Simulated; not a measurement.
Formation energies of neutral defects against the elements (graphite for carbon, diatomic gases, S8), in fcc Ir (eV), each at one geometry relaxed with PBE and evaluated with PBE, r2SCAN. Cell and caveats: 32-site cell; 6×6×6 shifted k-points; no spin–orbit coupling; finite-size errors of tenths of an eV; the relaxation kept the symmetry of the starting site.

```csv
defect,PBE,r2SCAN
Pt on the Ir site,0.20,0.16
Ir vacancy,1.58,1.81
Cl on the Ir site,4.37,4.43
Rh on the Ir site,-0.10,-0.09
S on the Ir site,2.79,2.97
B on the Ir site,2.74,3.00
```

PBE less r2SCAN: over the 6 rows with both numbers (drawn at random from the settled rows of this host; unsettled states are left out), mean -0.12 eV, median -0.12 eV, mean size 0.13 eV, from -0.26 to 0.04 eV.
